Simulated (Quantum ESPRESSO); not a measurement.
## Several settings converged on Ru (P-3m1, 2 atoms in the cell)

```xyz
2
Lattice="1.3509 -2.3399 0.0000 1.3509 2.3399 0.0000 0.0000 0.0000 4.2672" Properties=species:S:1:pos:R:3 pbc="T T T"
Ru     1.3509     0.7800     1.1168
Ru     1.3509    -0.7800     3.2004
```

Base method: PBE, SSSP 1.1.2 efficiency (PBE) pseudopotentials (plane waves; Quantum ESPRESSO).

Base settings: ecutwfc = 60 Ry; occupations = smearing; smearing = fermi-dirac; degauss = 0.0073499 Ry; potentials = {Ru: Ru_ONCV_PBE-1.0.oncvpsp.upf}; K_POINTS = automatic 10 10 6 0 0 0; conv_thr = 1e-11 Ry; mixing_beta = 0.5.

The count of work is k-points × plane waves × bands × iterations; it is no time. 

**Shifted k-point meshes**

Only quantities that move along the ladder and can be compared are tabulated.

| K_POINTS | free energy less the last step's (meV/atom) | pressure (GPa) | largest difference of a force vector from the last step's (eV/Å) | count of work / last |
|---|---|---|---|---|
| automatic 2 2 2 1 1 1 | 72.12 | 11.46 | 0.794 | 0.0041 |
| automatic 4 4 2 1 1 1 | 142.91 | 10.41 | 0.137 | 0.013 |
| automatic 6 6 4 1 1 1 | -13.31 | 6.99 | 0.079 | 0.054 |
| automatic 8 8 5 1 1 1 | 10.86 | 7.53 | 0.037 | 0.12 |
| automatic 10 10 6 1 1 1 | -3.58 | 7.32 | 0.010 | 0.21 |
| automatic 18 18 10 1 1 1 | 0.00 | 7.36 | 0.000 | 1.0 |

Coarsest K_POINTS that holds the pressure within 1 GPa of the last step, with all finer ones: automatic 6 6 4 1 1 1, at 0.054 of the last step's count of work; the step before is off by 3.1 GPa.

Coarsest K_POINTS that holds the free energy within 5 meV/atom: not settled: the last two steps still differ by 3.6 meV/atom, over half the tolerance, so the ladder does not show it.

Coarsest K_POINTS that holds the forces within 0.02 eV/Å: not settled: the last two steps still differ by 0.010 eV/Å, over half the tolerance, so the ladder does not show it.

**The width of Fermi-Dirac smearing**

In this ladder: K_POINTS = automatic 16 16 10 0 0 0.

Narrow widths need finer meshes than wide ones, so the last steps can hold mesh noise.

Only quantities that move along the ladder and can be compared are tabulated; pressure and forces are left out, as mesh noise rules them at narrow widths.

| degauss | free energy less the last step's (meV/atom) | energy extrapolated to zero width less the last step's (meV/atom) |
|---|---|---|
| 0.073499 Ry | -1669.03 | 2.55 |
| 0.036749 Ry | -378.06 | 33.26 |
| 0.02205 Ry | -116.21 | 9.04 |
| 0.0073499 Ry | 0.00 | 0.00 |

Widest degauss that holds the free energy within 5 meV/atom: not settled: the last two steps still differ by 120 meV/atom, over half the tolerance, so the ladder does not show it.

Widest degauss that holds the energy extrapolated to zero width within 2 meV/atom: not settled: the last two steps still differ by 9.0 meV/atom, over half the tolerance, so the ladder does not show it.

The extrapolation to zero width removes most of the smearing's effect on the energy.

**The SCF threshold**

The mesh stays at the base's, so the ladder's end is converged at best in this setting alone.

Only quantities that move along the ladder and can be compared are tabulated.

| conv_thr | free energy less the last step's (meV/atom) | largest difference of a force vector from the last step's (eV/Å) | count of work / last |
|---|---|---|---|
| 0.0073 Ry | 2.71 | 0.040 | 0.15 |
| 7.3e-05 Ry | 0.03 | 0.029 | 0.31 |
| 7.3e-07 Ry | 0.00 | 0.000 | 0.54 |
| 7.3e-09 Ry | 0.00 | 0.001 | 0.62 |
| 1e-11 Ry | 0.00 | 0.000 | 0.77 |
| 7.3e-14 Ry | 0.00 | 0.000 | 1.0 |

Coarsest conv_thr that holds the forces within 0.02 eV/Å of the last step, with all finer ones: 7.3e-07 Ry; the step before is off by 0.029 eV/Å.

Coarsest conv_thr that holds the free energy within 1 meV/atom of the last step, with all finer ones: 7.3e-05 Ry, at 0.31 of the last step's count of work; the step before is off by 2.7 meV/atom.

On the base run: the starting cell has typed, rounded lattice constants, without a prior relaxation at this level. Its lattice was rescaled by up to half a per cent. One atom was moved a little off its site on purpose. Spin polarisation is off. In the base run, with a pressure of about 8 GPa the cell is away from its equilibrium volume at this level.

Left out of this page: 2 runs of the series outside the window shown, repeating another row's setting, or not comparable.
